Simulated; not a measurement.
Start from HgTe in the zinc blende structure (space group F-43m, No. 216; a = 6.510 Å).

The other end (x = 1) is NiHg in the zinc blende structure (space group F-43m, No. 216; non-magnetic; a hypothetical phase, not in the database extracts checked): 22.83 Å³/atom, gap zero; this end may not be an ambient phase.

The values are results of PBEsol, PAW, 420 eV (no SOC), earlier PAW set, not measurements.

The change: a fraction x = 0.25 of the Te sites is given to Ni, ordered in a cell of 8 atoms (starting symmetry P-4m2) and fully relaxed.

Starting cell:

```yaml
crystal:
  lattice:
    - [0.00000, -3.16057, -3.16057]
    - [0.00000, -3.16057, 3.16057]
    - [-12.64227, 0.00000, 0.00000]
  atoms:
    - { symbol: Ni, position: [0.50000, 0.00000, 0.62500] }
    - { symbol: Te, position: [0.00000, 0.50000, 0.37500] }
    - { symbol: Te, position: [0.50000, 0.00000, 0.12500] }
    - { symbol: Te, position: [0.00000, 0.50000, 0.87500] }
    - { symbol: Hg, position: [0.00000, 0.00000, 0.00000] }
    - { symbol: Hg, position: [0.50000, 0.50000, 0.75000] }
    - { symbol: Hg, position: [0.00000, 0.00000, 0.50000] }
    - { symbol: Hg, position: [0.50000, 0.50000, 0.25000] }
```

Question: What happens to the mixing energy?

Answer: The mixing energy amounts to +0.08 eV/atom (to 0.01 eV only: unlike meshes or grids) (against an end that may be hypothetical).

Question: What does the calculation give for the mean first-shell distances after the change?

Answer: The mean first-shell distances is Te–Hg 2.822 Å (end compound 2.819 Å), Ni–Hg 2.508 Å (end compound 2.457 Å).

These are small ordered cells, not random alloys; other orderings at the same x differ. With Hg and Te present, leaving out spin-orbit coupling can change the band edges. No phonon test of stability was made. Starting moments died away, wholly or in part, for x(Ni) = 0.25, 8 atoms, P-4m2 and Te → Ni; another magnetic solution may exist. All final runs are without spin polarisation. The zero or small gap of HgTe can change with the level of theory.
